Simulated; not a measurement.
# Worked example: self-consistent single point of Cs2AgBiBr6 (Fm-3m, 10 atoms in the cell) in the unnamed code

Method of the run: HSE06, PAW files made with PBE (plane waves; the unnamed code).

This input was run:

Unnamed-code input:
```yaml
crystal:
  lattice:
    - [0.00000000, 5.77918900, 5.77918900]
    - [5.77918900, 0.00000000, 5.77918900]
    - [5.77918900, 5.77918900, 0.00000000]
  atoms:
    - { symbol: Cs, position_ang: [8.66878350, 8.66878350, 8.66878350] }
    - { symbol: Cs, position_ang: [2.88959450, 2.88959450, 2.88959450] }
    - { symbol: Ag, position_ang: [5.77918900, 5.77918900, 5.77918900] }
    - { symbol: Bi, position_ang: [0.00000000, 0.00000000, 0.00000000] }
    - { symbol: Br, position_ang: [2.89895679, 5.77918900, 5.77918900] }
    - { symbol: Br, position_ang: [8.65942121, 5.77918900, 5.77918900] }
    - { symbol: Br, position_ang: [5.77918900, 2.89895679, 5.77918900] }
    - { symbol: Br, position_ang: [5.77918900, 8.65942121, 5.77918900] }
    - { symbol: Br, position_ang: [5.77918900, 5.77918900, 2.89895679] }
    - { symbol: Br, position_ang: [5.77918900, 5.77918900, 8.65942121] }
basis:
  ecutwfc: 420.0
kpoints:
  mp_grid: { grid: [2, 2, 2] }
hamiltonian:
  xc: hse06
  pseudopotentials: { paw: { folder: ./paw }, kind: paw }
scf:
  occupations: { method: fermi_dirac, width: 0.05 }
output:
  forces: true
  eigenvalues: true
  stress: true
```

Output, abridged:

```
WARN output.stress: scf.convergence.dr2_threshold = 1e-7 eV (the SCF's general default) is looser than the 1e-9 eV advised for a printed stress (1e-10 eV for …
WARN output.stress: scf.exx.energy_threshold = 1e-6 eV is looser than the 1e-7 eV advised for a stress under a hybrid functional (1e-8 eV for each atom of the …
WARN dft: RAYON_NUM_THREADS=1 ignored (pool sized by the plan → 1); use --threads N
Pseudopotentials: kind: paw
Pseudopotential: Cs, paw, valence charge 9
Pseudopotential: Ag, paw, valence charge 19
Pseudopotential: Bi, paw, valence charge 15
Pseudopotential: Br, paw, valence charge 7
Crystal: 10 atoms, lattice volume = 386.039 Å³
Basis set: ecut = 420 eV, 7631 PW (Γ), exchange–correlation on 120×120×120 points (8 copies of the dense FFT grid, shifted against one another)
Bands: 57, of which v1, the nominal top of the filled ones, is band 47 counted from 1 (46 counted from 0)
Symmetry: 48 space group operations
Space group: Fm-3m (ITA 225), of the structure as read, at distance tolerance 7.3e-5 Å
k-points: 3 of 8
PAW frozen core: Cs, regenerated for the run's functional, and the local potential with it
PAW frozen core: Ag, regenerated for the run's functional, and the local potential with it
PAW frozen core: Bi, regenerated for the run's functional, and the local potential with it
PAW frozen core: Br, regenerated for the run's functional, and the local potential with it
Initial density: superposition of atomic densities (chi_scale 0.1, normalization cell, long waves kept (reshape's long-wave potential 0.00 eV rms))
Initial wavefunctions: pseudopotential atomic-orbital guess
Eigensolver: davidson
Functional: x = pbe(κ = 0.804, μ = 0.2195149727645171), c = pbe(β = 0.06672455060314922), warm-up for x = pbe(κ = 0.804, μ = 0.2195149727645171) + 0.25 (exact − pbe) at short range (hse, ω = 0.20786987370883472 Å⁻¹), c = pbe(β = [...]
   [... inner SCF lines left out ...]
SCF 1 stopped early in 7 iterations: F = -48042.093606 eV  dr2 = 9.32e-6
Functional: x = pbe(κ = 0.804, μ = 0.2195149727645171) + 0.25 (exact − pbe) at short range (hse, ω = 0.20786987370883472 Å⁻¹), c = pbe(β = 0.06672455060314922); HSE06 as pw.x's `hse` composes it (authors' and Libxc's form: `xc: wpbeh`)
Exchange kernel: α = 0.2500, screened, ω = 0.2079 Å⁻¹, Wigner–Seitz truncation, v(0) = 1029.7504 eV·Å³, q-mesh 2×2×2, nearest image of the exchange supercell L = 16.35 Å, pair-density grid 30×30×30, without the augmentation charges, whose exchange [...]
SCF 2 stopped early in 6 iterations: F = -48070.492773 eV  dr2 = 5.68e-6
hybrid outer 1: dexx = +2.580e-2 eV, tail = 8.24e-5 eV
Exchange kernel: α = 0.2500, screened, ω = 0.2079 Å⁻¹, Wigner–Seitz truncation, v(0) = 1029.7504 eV·Å³, q-mesh 2×2×2, nearest image of the exchange supercell L = 16.35 Å, pair-density grid 30×30×30, without the augmentation charges, whose exchange [...]
SCF 3 converged in 5 iterations: F = -48070.493455 eV  dr2 = 6.08e-10
hybrid outer 2: dexx = +1.338e-6 eV, tail = 4.96e-8 eV, Δε = 4.91e-3 eV (about 1.24e-4 eV left of the loop's levels), ΔF = 1.81e-3 eV/Å (tail 5.71e-4)
solve of the band table under the exchange operator …
hybrid SCF converged: 2 outer / 11 inner (+7 warm-up), last move |dexx| = 1.34e-6 eV, tail = 4.96e-8 eV
Stability not checked (fock_operator)
Free energy (F): -48070.493456 eV
Frozen-core exchange: fock
Harris-Foulkes:  -48070.493456 eV  (|F-HF|=4.37e-10)
Internal energy: -48070.493456 eV  (E = F + TS)
E sigma→0 (E₀):  -48070.493456 eV
Fermi energy:    3.810292 eV
--- Per-component energies (eV) ---
  E_band       = -1016.703576
  E_kinetic    = 1792.670235
  E_local      = -8108.061605  (includes V_loc(G=0)·N_el)
  E_nonlocal   = 795.566853
  E_hartree    = 3379.317658
  E_xc         = -1473.329758
  E_vxc        = -1007.527924  (∫ρ·V_xc dr)
  E_exx        = -226.444040  (= α·E_x^exact, valence–valence)
  E_paw        = -38799.699658  (= ΣΔE_a)
  E_vpaw       = -795.100396  (= ΣTr[D̂ρ^β])
  E_aug_tail   = 0.000567  (compensation charges beyond the density's cutoff)
  E_ewald      = -5427.591229
  E_core_change = -2.922477  (= ΣΔE_core)
  E_smearing   = -0.000000  (= −TS)
  E_closure    = -0.000000  (closes the sum)
  Σ components = -48070.493456   (vs F -48070.493456, Δ=7.28e-12)
--- Forces (eV/Å), atoms counted from 1 ---
  atom   1  Cs     0.00000000     0.00000000     0.00000000
  atom   2  Cs    -0.00000000     0.00000000    -0.00000000
  atom   3  Ag     0.00000000    -0.00000000    -0.00000000
  atom   4  Bi    -0.00000000    -0.00000000     0.00000000
  atom   5  Br    -0.25201151    -0.00000000    -0.00000000
  atom   6  Br     0.25201151     0.00000000    -0.00000000
  atom   7  Br     0.00000000    -0.25201151    -0.00000000
  atom   8  Br    -0.00000000     0.25201151    -0.00000000
  atom   9  Br    -0.00000000     0.00000000    -0.25201151
  atom  10  Br     0.00000000    -0.00000000     0.25201151
  max |Σ_I F_I| component: 2.78e-16 eV/Å
--- Stress (GPa, compression-positive) ---
       -0.776352      -0.000000       0.000000
       -0.000000      -0.776352       0.000000
       -0.000000       0.000000      -0.776352
  P = ⅓ Tr σ = -0.7764 GPa (-7.764 kbar)
  The stress holds the Pulay correction. Without it, at fixed plane waves, as pw.x and ABINIT print it: P = -0.8010 GPa
--- Band table (eV) ---
  k-point 0: bands = ["-91.7124", "-53.9338", "-53.9338", "-53.9338", "-22.1974", "-22.1974", "-22.1589", "-22.1589", "-22.1589", "-19.3326", "-19.3282", "-12.8125", "-12.2397", "-12.2397", "-12.2397", "-12.0591", "-12.0591", "-8.0983", "-5.2104", [...]
  k-point 1: bands = ["-91.7124", "-53.9338", "-53.9338", "-53.9338", "-22.1974", "-22.1974", "-22.1590", "-22.1590", "-22.1589", "-19.3302", "-19.3302", "-12.7126", "-12.3816", "-12.2025", "-12.2025", "-12.1007", "-12.1007", "-8.0054", "-5.1714", [...]
  k-point 2: bands = ["-91.7124", "-53.9338", "-53.9338", "-53.9338", "-22.1974", "-22.1974", "-22.1590", "-22.1590", "-22.1589", "-19.3309", "-19.3294", "-12.7032", "-12.2458", "-12.2458", "-12.2440", "-12.2195", "-12.0566", "-8.0012", "-5.1698", [...]
```

The run converged, with 18 iterations in all over 3 SCF loops.

The starting cell comes from a database of computed structures (which also holds hypothetical and non-ambient phases and stackings), without a prior relaxation at this level. Its lattice was rescaled by a random factor within 2.5 % of one. Spin-orbit coupling is off. The unnamed code's pressure includes its estimate of the finite-basis (Pulay) stress.

Cost on one core of a shared machine: roughly 2 min.
